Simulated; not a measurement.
**What biaxial strain −3.00 %, plane normal [001], relaxed out of plane does to Be**

Base system: Be in the hcp (Mg type) structure (space group P6_3/mmc, No. 194; a = 2.263 Å, c = 3.566 Å; relaxed with 0.1 eV smearing). Axes: x lies along a and z along c of the hexagonal cell.

The change: biaxial strain −3.00 %, plane normal [001], relaxed out of plane (Cartesian); in-plane vectors clamped, the third vector and the atoms free.

The values are results of PBE, scalar-relativistic without spin-orbit coupling, not measurements. Γ-centred 29×29×16 mesh, Fermi–Dirac width 0.1 eV.

The volume per atom drops by 0.46 Å³ (7.91 Å³ → 7.45 Å³) and the space group is still P6_3/mmc (No. 194). The shortest interatomic distance falls by 0.0214 Å, from 2.211 Å to 2.189 Å and the band gap stays zero. The out-of-plane strain comes out as +0.10 % and the ratio −ε⊥/ε∥ is 0.03. The mean in-plane stress (compression positive) comes out as +11.9 GPa.

Final structure (turned so that z lies along the plane normal):

```xyz
2
Lattice="2.1949 0.0000 0.0000 1.0974 1.9008 0.0000 0.0000 0.0000 3.5701" Properties=species:S:1:pos:R:3 pbc="T T T"
Be     2.1949     1.2672     2.6776
Be     1.0974     0.6336     0.8925
```

Stability against distortions was not tested.
